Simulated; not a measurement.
# A computed series for NaNbO3: pressure series

Start from NaNbO3 in the cubic perovskite structure (space group Pm-3m, No. 221; a = 3.9483 Å; a model cell).

Cell and atoms are relaxed at each pressure.

Calculations: Kohn–Sham DFT with the r2SCAN functional, run with PAW and 500 eV plane waves, scalar-relativistic without spin-orbit coupling.

```json
[
 {"pressure (GPa)": "-2", "band gap (eV)": "2.06"},
 {"pressure (GPa)": "-1", "band gap (eV)": "2.07"},
 {"pressure (GPa)": "0", "band gap (eV)": "2.09"},
 {"pressure (GPa)": "1.8", "band gap (eV)": "?"},
 {"pressure (GPa)": "4.2", "band gap (eV)": "2.14"},
 {"pressure (GPa)": "9", "band gap (eV)": "2.19"},
 {"pressure (GPa)": "18", "band gap (eV)": "2.28"}
]
```

Problem. Fit E_g = E₀ + αP + βP² to the rows shown and predict the withheld row.

Solution. Least squares on the printed values gives E₀ = 2.09 eV, α = 12.8 meV/GPa, β = -0.12 meV/GPa² (largest residual 0.00 eV); this predicts 2.11 eV, and the run gives 2.11 eV, in agreement.

Load acts through the strain it causes; cell and atoms are relaxed under it. No phonon test of stability was made. Competing high-pressure phases were not computed. Many cubic perovskites are stable only at high temperature; tilts and polar distortions were not tested.
